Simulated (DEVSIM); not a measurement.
System: Ti/Ta2O5/p-Ge capacitor, at 300 K.

Layer 1 from the left is Ta2O5, thickness (nm) 11.0. Layer 2 from the left is Ge, thickness (nm) 9300, Na (cm⁻³) 4.1e15.

Metal gate on the left, work function 4.33 eV. Fixed charge at the semiconductor interface 2.6e10 cm⁻² (in units of +e); interface traps 3.8e10 cm⁻² eV⁻¹, uniform in energy, neutral level at 0.7 of the gap above the valence band.

Constants are typed, rounded textbook-type inputs, not results; the design itself was drawn at random and stands for no fabricated device. Values at 300 K.

Ta2O5: gap (eV) 4.4, affinity (eV) 3.3, permittivity 24. Ge: gap (eV) 0.664, affinity (eV) 4, permittivity 16, Nc (cm⁻³) 1.04e19, Nv (cm⁻³) 6e18.

DEVSIM, 1D Poisson equation in equilibrium, Boltzmann statistics, complete ionisation; no quantum confinement or tunnelling. Metal contacts follow the ideal Schottky-Mott rule: no Fermi-level pinning, no interface dipoles.

Question: What does the simulation give for the minimum of the low-frequency capacitance, the threshold voltage (band bending 2φF)?

Answer: minimum of the low-frequency capacitance 0.0594 μF/cm²; threshold voltage (band bending 2φF) 0.14 V.
